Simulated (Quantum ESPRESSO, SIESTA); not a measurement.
# Equation of state of wurtzite BN (space group 186): energy against volume (SIESTA, PBE)

```yaml
crystal:
  lattice:
    - [2.50466, 0.00000, 0.00000]
    - [-1.25233, 2.16910, 0.00000]
    - [0.00000, 0.00000, 4.14496]
  atoms:
    - { symbol: B, position: [0.33333, 0.66667, 0.00000] }
    - { symbol: B, position: [0.66667, 0.33333, 0.50000] }
    - { symbol: N, position: [0.33333, 0.66667, 0.37500] }
    - { symbol: N, position: [0.66667, 0.33333, 0.87500] }
```

Computed with GGA PBE, numerical atomic orbitals DZP, PseudoDojo PBE standard norm-conserving potentials (rewritten from UPF to PSML) (SIESTA). Settings: XC.functional = GGA; XC.authors = PBE; potentials = PseudoDojo PBE standard; PAO.BasisSize = DZP; PAO.EnergyShift = 0.01 Ry; MeshCutoff = 455 Ry; kgrid.MonkhorstPack = 15 15 8; OccupationFunction = FD; ElectronicTemperature = 116.05 K; MaxSCFIterations = 150; SCF.Mixer.Method = Broyden; SCF.Mixer.Weight = 0.25; SCF.Mixer.History = 6; SCF.DM.Tolerance = 1.0E-05. The cell above is the first row's. The rows scale it uniformly. In all rows fractional positions and the k mesh are held. E is the free energy at the stated smearing, counted from the lowest row.

```csv
V (Å^3/atom),E (meV/atom)
5.6297,26.64
5.7521,11.05
5.8745,2.39
5.9969,0.00
6.1193,3.34
6.2417,11.95
6.3641,25.25
6.4864,42.72
6.6088,?
```

Fit E of the 8 rows that show it with the third-order Birch-Murnaghan form, a cubic in V^(-2/3). With u = V^(-2/3) - 0.301, the rows have u = 0.014992, 0.010494, 0.006152, 0.001958, -0.002096, -0.006016, -0.009811, -0.013483. Least squares gives E = 0.946 - 806.69·u + 169182·u² - 67175·u³. Residuals (row less fit): -0.011, 0.016, 0.019, -0.015, -0.041, 0.013, 0.041, -0.023; standard error 0.036 (degrees of freedom: 4). Its minimum lies at u = 0.002387, so V0 = (0.303387)^(-3/2) = 5.984. There d²E/du² = 337400 and d³E/du³ = -403000, so B0 = (4/9) × 5.984^(-7/3) × 337400 × 0.160218 = 370 GPa (the last factor turns the table's units into GPa), and B0' = 4 + (2/3) × 0.303387 × (-403000)/337400 = 3.8. The program's pressures in the fitted runs (not shown) pass through zero at V = 5.98, 0.01 % from this V0.

### Question
Predict the withheld E at V = 6.6088 from the fit, and compare with the calculation.

### Answer
u = -0.017044, so E = 0.946 - 806.69 × (-0.017044) + 169182 × (-0.017044)² - 67175 × (-0.017044)³ = 64.175 meV/atom. The calculation gives 64.01 meV/atom, 0.165 meV/atom below the prediction (0.3 % of the range of E in the table). The row lies outside the fitted rows, so this is an extrapolation. From the scatter of the fitted rows alone, a prediction at this place has a standard error of 0.086 meV/atom, so the miss is 1.9 times that.

Carrying the step between the two nearest rows on in a straight line would have given 60.20, off by 3.81; series whose last step already gives the withheld value aren't shown. The scan was laid around a cell of about the measured size, scaled by a guess for this functional; axis ratios and inner coordinates come from that cell. This is a metastable polymorph. The runs keep the symmetry of the cell, so they don't test it for distortions. A plane-wave scan with the same functional (Quantum ESPRESSO, GBRV) gives V0 = 5.97 Å^3/atom and B0 = 371 GPa; a Birch-Murnaghan fit to all rows here lies 0.3 % from it in V0 and 0 % in B0; the two differ in basis, and may differ in potentials and mesh. Values carry the incompleteness of an atom-centred basis. The shape of the cell and the inner coordinates aren't relaxed, so V0 and B0 belong to this uniform scaling; a relaxed crystal lies no higher in energy and is usually softer (forces reach 0.12 eV/Å in these rows). Cutoffs and mesh are single choices, not tested for convergence of this quantity. Series with a scatter that would blur these digits, or in which a gap closes, are not shown. Nor are scans whose minimum lies at an end fitted in this form.
